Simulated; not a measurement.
BeS (F-43m), PBEsol, rigid bands: N_v = 8.71e19 cm⁻³ at 300 K and a hole conductivity mass of 0.665 mₑ.

Task: For 1e16 holes per cm³ at 300 K, place the Fermi level, estimate the Seebeck coefficient of a parabolic band with constant τ, and give mobility and conductivity for τ = 5 fs.

Result: The level lies k_BT ln(N_v/p) = 0.235 eV above the valence-band maximum. S ≈ +(k_B/e)[ln(N_v/p) + 5/2] = 997 μV/K, against 991 μV/K from the full bands (mean over directions). μ = eτ/m = 13.2 cm²/(V·s) and σ = peμ = 0.0212 S/cm. τ is assumed, not computed.

Band transport and this doping are assumed; polarons and phonon drag are left out. Spin-orbit coupling is left out; where it splits the top of the valence band, N_v and the p-type Seebeck coefficient come out somewhat high without it.
